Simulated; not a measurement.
Consider a (110) superlattice of 5 layers of Si and 13 of AlP (both in the zinc blende type), in-plane lattice that of Si; the cell holds Si10Al13P13. Offsets are the edge of AlP less that of Si.

Values marked by level come from PBE (plane waves to 420 eV, PAW); HSE06 (plane waves to 420 eV, PAW). Geometries and values that name no level are of the first. Spin–orbit coupling is left out; PBE gaps are too small against experiment. Its k-point mesh 6×5×1, Fermi–Dirac width 0.01 eV. HSE06 ran on meshes of its own (5×4×5); its edges and gaps are taken over the mesh and over extra points off it, mostly where PBE has its edges.

Task: Predict its period, gap and band alignment.

Result: 
```
Item                                                                                              Value
----------------------------------------------------------------------  -------------------------------
period                                                                                          35.13 Å
in-plane lattice vector                                                                         3.869 Å
strain of bulk AlP held on this lattice, in plane and along the normal   -0.7 % both ways, then +0.45 %
PBE gap of the superlattice over the mesh and listed points off it                              0.77 eV
valence offset, AlP less Si (PBE)                                                              -0.89 eV
conduction offset, AlP less Si (PBE)                                                           +0.06 eV
valence offset, AlP less Si (HSE06 edges on the PBE line-up)                                   -1.03 eV
conduction offset, AlP less Si (HSE06 edges on the PBE line-up)                                +0.05 eV
```
